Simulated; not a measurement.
Consider this model of amorphous Si24O47. The frame is taken from the quench, at a set temperature of 300 K (mean kinetic temperature of the stretch 320 K), run with the CHGNet potential and a short-range wall. O atoms were pushed apart under 1.9 Å during the dynamics, to hinder bonds among them. The volume is set by the preparation, not predicted. It is a model cell: composition and starting density were chosen by hand, and all elements were melted together. Formal charges leave 2 electrons over. The stretch lasted under a few ps.

```xyz
71
Lattice="10.1033 0.0000 0.0000 0.0000 10.1033 0.0000 0.0000 0.0000 10.1033" Properties=species:S:1:pos:R:3 pbc="T T T"
Si     8.2161     0.0913     1.4902
Si     7.4768     8.5661     3.9431
Si     8.7286     3.1225     6.5830
Si     8.9438     4.8188     1.3397
Si     3.5402     7.4840     7.1681
Si     2.0335     2.7988     5.5975
Si     1.6540     8.8241     3.0740
Si     5.5749     1.4016     2.2212
Si     0.0831     1.3113     7.3124
Si     1.5458     4.0976     0.4672
Si     0.7471     8.4120     7.9241
Si     3.6945     9.6824     0.4412
Si     0.1594     4.5815     4.3041
Si     6.3098     3.7496     0.7058
Si     9.8845     7.4752     5.2098
Si     6.4106     9.3170     9.1683
Si     1.8057     7.2377     0.5540
Si     3.0973     4.4499     7.9662
Si     7.1874     0.3659     6.4466
Si     4.3535     8.3821     4.4662
Si     6.3313     4.1090     8.0669
Si     6.9531     6.2337     9.8344
Si     1.1955     1.0882     1.4174
Si     4.7726     1.2034     5.2233
O      9.1631     3.6356     5.1212
O      2.3746     3.7965     9.2311
O      4.6059     0.1836     1.6254
O      4.2153     9.7715     5.1822
O      9.8052     2.9118     7.7674
O      6.7085     3.0472     9.3448
O      5.8710     1.3423     6.4064
O      0.7451     8.4954     4.4289
O      4.8675     9.8827     9.3291
O      9.7130     0.9052     1.1532
O      2.8419     6.0770     7.8227
O      1.1128     7.9792     1.8286
O      7.5188     9.9246     0.0413
O      5.2419     2.7419     1.3451
O      5.8152     5.2523     0.5342
O      0.3705     5.9513     5.1265
O      2.1885     3.9361     6.7206
O      4.0362     7.1855     5.6318
O      6.8907     9.4297     7.6356
O      2.1041     5.6486     0.8673
O      5.8835     8.0891     3.8661
O     10.0350     4.2755     0.2899
O      9.7787     7.8784     6.8009
O      9.7684     4.9023     2.7595
O      4.7368     4.2187     7.8856
O      6.3027     7.7487     9.6144
O      7.1937     3.5898     6.7888
O      3.1805     8.2276     3.2638
O      3.5536     2.1486     5.5034
O      5.1591     1.6051     3.7596
O      2.2783     8.5583     7.2088
O      8.5822     1.2756     6.6133
O      1.4517     3.5702     4.2706
O      0.2768     9.9773     8.2014
O      3.2273     8.0588     0.4921
O      8.2174     6.2364     0.7577
O      7.7002     3.7683     1.5112
O      7.0759     5.5857     8.3239
O      1.7217     2.7069     1.4390
O      7.1720     1.1194     2.1922
O      2.2979     0.4467     0.3184
O      1.5438     0.3151     2.8525
O      7.5131     9.8094     4.9914
O      8.3251     8.9266     2.5255
O      1.1665     1.5102     6.1473
O      0.7958     7.5649     9.3131
O      8.3526     7.3528     4.6313
```

Level of theory: PBE, scalar-relativistic without spin-orbit coupling (plane waves to 420 eV, PAW). Sampling: the zone centre alone; Fermi-Dirac width 0.02 eV; no spin polarisation.

Q: What static pressure (without the ions' kinetic part) does the frame have on this sampling and cutoff?

A: -0.35 GPa

Q: Give the DFT forces beside those of the CHGNet potential, and the mean absolute difference of the components.

A: 
| atom | Fx | Fy | Fz | Fx CHGNet | Fy CHGNet | Fz CHGNet |
|---|---|---|---|---|---|---|
| Si1 | 1.00 | 1.14 | -0.87 | 1.19 | 1.30 | -0.70 |
| Si2 | -0.47 | -1.14 | -0.17 | -0.10 | -0.96 | -0.18 |
| Si3 | -2.28 | 0.79 | -0.92 | -2.00 | 0.36 | -0.84 |
| Si4 | -0.69 | 0.34 | 0.69 | -0.62 | 0.24 | 0.66 |
| Si5 | 1.21 | -0.23 | 1.87 | -0.70 | -0.97 | 0.98 |
| Si6 | 2.45 | -0.42 | 0.09 | 2.13 | -0.48 | -0.11 |
| Si7 | 0.40 | -1.30 | 1.85 | 0.20 | -0.93 | 1.46 |
| Si8 | -1.27 | -0.67 | -0.59 | -1.01 | -0.50 | -0.69 |
| Si9 | 0.69 | -2.44 | 1.95 | 0.20 | -2.02 | 1.64 |
| Si10 | 0.27 | -0.10 | 1.21 | 0.16 | -0.48 | 1.53 |
| Si11 | 2.05 | 0.25 | -1.08 | 1.01 | 0.48 | -0.65 |
| Si12 | 0.66 | -1.02 | -1.75 | 0.25 | -0.67 | -1.26 |
| Si13 | -0.49 | -0.17 | -0.88 | -0.50 | -0.25 | -1.04 |
| Si14 | 0.36 | -1.84 | -0.62 | 0.30 | -1.59 | -0.46 |
| Si15 | -0.13 | -0.71 | 0.69 | -0.23 | -0.71 | 0.51 |
| Si16 | -2.33 | -1.69 | 0.70 | -1.69 | -1.23 | 1.01 |
| Si17 | 0.22 | 0.55 | -0.91 | -0.08 | 0.23 | -0.45 |
| Si18 | 0.30 | 2.48 | -1.42 | 0.30 | 1.34 | -1.15 |
| Si19 | -0.92 | -0.98 | -0.60 | -0.45 | -0.38 | -0.75 |
| Si20 | -0.63 | -3.59 | -0.44 | -0.52 | -2.78 | -1.23 |
| Si21 | 0.67 | -0.19 | 1.14 | 0.95 | -0.42 | 1.11 |
| Si22 | -2.26 | 2.10 | -0.15 | -1.97 | 1.48 | 0.04 |
| Si23 | 2.07 | 1.06 | -0.06 | 1.90 | 1.45 | -0.07 |
| Si24 | -1.47 | -0.99 | 0.37 | -1.29 | -0.60 | 0.43 |
| O25 | -0.18 | -0.03 | 0.33 | -0.17 | -0.01 | 0.42 |
| O26 | 0.24 | -0.81 | 0.39 | 0.31 | -0.48 | 0.10 |
| O27 | 0.89 | 0.64 | 1.87 | 0.79 | 0.55 | 1.70 |
| O28 | 0.37 | 1.55 | 0.73 | 0.22 | 1.19 | 0.77 |
| O29 | 0.58 | -0.60 | 0.51 | 0.21 | -0.68 | 0.22 |
| O30 | -0.75 | 1.59 | -1.22 | -0.71 | 1.51 | -1.29 |
| O31 | 1.00 | -0.18 | -0.37 | 0.91 | -0.28 | -0.35 |
| O32 | 0.29 | 0.48 | -0.72 | 0.36 | 0.38 | -0.64 |
| O33 | -0.47 | 0.03 | 0.09 | -0.49 | -0.19 | -0.26 |
| O34 | -1.77 | -1.07 | 0.27 | -1.86 | -1.18 | 0.24 |
| O35 | 0.26 | -0.65 | 0.31 | 0.81 | 0.50 | 0.00 |
| O36 | -1.50 | -0.57 | -0.49 | -1.31 | -0.53 | -0.44 |
| O37 | 1.30 | 0.52 | 0.58 | 1.09 | 0.38 | 0.45 |
| O38 | -0.43 | -0.23 | 0.94 | -0.51 | -0.37 | 0.89 |
| O39 | -0.16 | 1.55 | -0.79 | -0.12 | 1.70 | -0.91 |
| O40 | 0.30 | -0.34 | -0.20 | 0.30 | -0.15 | -0.08 |
| O41 | 0.15 | -0.45 | -0.14 | 0.30 | -0.16 | -0.03 |
| O42 | 0.22 | 0.82 | -2.36 | 0.19 | 0.74 | -0.98 |
| O43 | 1.01 | 0.36 | -0.79 | 0.80 | 0.08 | -0.67 |
| O44 | -0.67 | -0.54 | 0.01 | -0.56 | -0.19 | -0.12 |
| O45 | 0.50 | 0.55 | -0.48 | 0.17 | 0.44 | -0.28 |
| O46 | 0.17 | -0.03 | -0.75 | 0.17 | 0.04 | -0.75 |
| O47 | -0.03 | -0.26 | -0.06 | 0.32 | -0.21 | 0.01 |
| O48 | -0.23 | 0.13 | 0.75 | -0.26 | 0.15 | 0.86 |
| O49 | -0.66 | -0.53 | -0.28 | -0.76 | -0.29 | -0.25 |
| O50 | 1.03 | -1.65 | 0.41 | 0.74 | -1.49 | 0.16 |
| O51 | 0.60 | -0.19 | -0.32 | 0.62 | -0.20 | -0.29 |
| O52 | 0.74 | 0.72 | 1.25 | 1.07 | 0.51 | 1.56 |
| O53 | -2.33 | 1.63 | 0.41 | -2.15 | 1.47 | 0.45 |
| O54 | 1.42 | 0.62 | -1.65 | 1.32 | 0.51 | -1.48 |
| O55 | -2.10 | -0.02 | 0.61 | -0.82 | -0.29 | 0.41 |
| O56 | 0.35 | 0.96 | -0.14 | 0.42 | 0.89 | 0.03 |
| O57 | 0.23 | -0.19 | 0.22 | 0.25 | -0.22 | 0.42 |
| O58 | -0.72 | 2.91 | -0.91 | -0.41 | 2.48 | -0.92 |
| O59 | 0.84 | 1.25 | -0.65 | 0.90 | 1.08 | -0.83 |
| O60 | 1.32 | -0.88 | 0.24 | 1.18 | -0.70 | 0.10 |
| O61 | 1.23 | 0.25 | 0.88 | 1.25 | 0.26 | 0.80 |
| O62 | -0.11 | -0.55 | 0.67 | -0.20 | -0.34 | 0.69 |
| O63 | -0.89 | 0.31 | -0.53 | -0.84 | 0.27 | -0.58 |
| O64 | 0.00 | 0.07 | 0.31 | 0.00 | -0.04 | 0.27 |
| O65 | -0.48 | -0.10 | 0.08 | -0.30 | -0.30 | 0.04 |
| O66 | -0.08 | 1.02 | -0.48 | -0.02 | 0.76 | -0.41 |
| O67 | -0.17 | 0.61 | 0.52 | -0.19 | 0.49 | 0.53 |
| O68 | -0.80 | 0.09 | 0.56 | -0.89 | -0.01 | 0.54 |
| O69 | -0.36 | -0.24 | -0.44 | -0.24 | -0.29 | -0.44 |
| O70 | 0.55 | -0.36 | 1.14 | 0.76 | -0.30 | 0.93 |
| O71 | -0.09 | 0.58 | -0.43 | -0.08 | 0.57 | -0.36 |
(forces in eV/Å)
Mean absolute difference 0.210 eV/Å against an r.m.s. DFT component of 0.99 eV/Å.
